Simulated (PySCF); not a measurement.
PySCF 2.14.0, MP2 (frozen core)/cc-pvdz: C/N=C/[Si@@H](O)/C=C/Cl, 16 atoms. The geometry is a generated start, not checked to be a minimum at this level.

| Item | Value |
|---|---|
| task | mp2 |
| basis | cc-pvdz |
| two-electron scheme | exact four-centre integrals |
| frozen core | true |
| mf.init_guess | minao (default) |
| mf.DIIS | CDIIS (default) |
| mf.diis_space | 8 (default) |
| mf.conv_tol | 1e-09 (default) |
| basis functions (reference run) | 160 |

On 4 threads, 1 BLAS thread. Build: conda-forge: OpenMP (GNU), OpenBLAS with its own threads, libcint, Libxc. Each setting ran once; only counts and results are compared.

Values of mol.max_memory tried: 8000 MB, 4000 MB, 2000 MB, 1000 MB, 500 MB, 300 MB, 200 MB.

Q: Which of these memory settings still run, and by which path?

A: It runs down to 200 MB, the lowest tried, with the same result. At 8000 MB: SCF integrals in memory, transformation in memory. From 1000 MB down: SCF integrals in memory, transformation through a file. From 500 MB down: direct SCF, transformation through a file.

```tsv
mol.max_memory	path	peak memory
8000 MB	SCF integrals in memory, transformation in memory	1.1 GiB
4000 MB	SCF integrals in memory, transformation in memory	1.1 GiB
2000 MB	SCF integrals in memory, transformation in memory	1.1 GiB
1000 MB	SCF integrals in memory, transformation through a file	1.4 GiB
500 MB	direct SCF, transformation through a file	0.78 GiB
300 MB	direct SCF, transformation through a file	0.78 GiB
200 MB	direct SCF, transformation through a file	0.78 GiB
```

Peak memory is the kernel's count for the largest process, libraries included and scratch files not. The peak passes the setting at 1000 MB, 500 MB, 300 MB, 200 MB: it is no hard cap. MP2's transformation through a file may take 2000 MB even at lower settings.
